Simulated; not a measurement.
The parent structure is InPd in the CsCl type structure (space group Pm-3m, No. 221; relaxed with 0.1 eV smearing).

```
InPd
1.0
    3.30629     0.00000     0.00000
    0.00000     3.30629     0.00000
    0.00000     0.00000     3.30629
In Pd
1 1
Direct
  0.50000   0.50000   0.50000
  0.00000   0.00000   0.00000
```

Cartesian axes are those of the cell as printed.

Calculations: DFT with PBE, PAW potentials and a 420 eV plane-wave cutoff, spin-orbit coupling left out.

Now apply this change: the cell is stretched by 2.00 % along z with no lateral relaxation, atoms relaxed at fixed cell.

**Question.** Predict the stress tensor and what it implies for the stiffness.

**Answer.** Stress of the strained cell less that of the base (GPa, compression positive):
```
   -1.9     0.0     0.0
    0.0    -1.9     0.0
    0.0     0.0    -2.4
```

Then −Δσ_ii/ε with ε = 0.0200 gives secant stiffness values (nonlinear terms included at this strain): C33 ≈ 118 GPa, C13 ≈ 95 GPa and C23 ≈ 95 GPa.

Whether these cells are dynamically stable was not tested. All final runs are without spin polarisation.
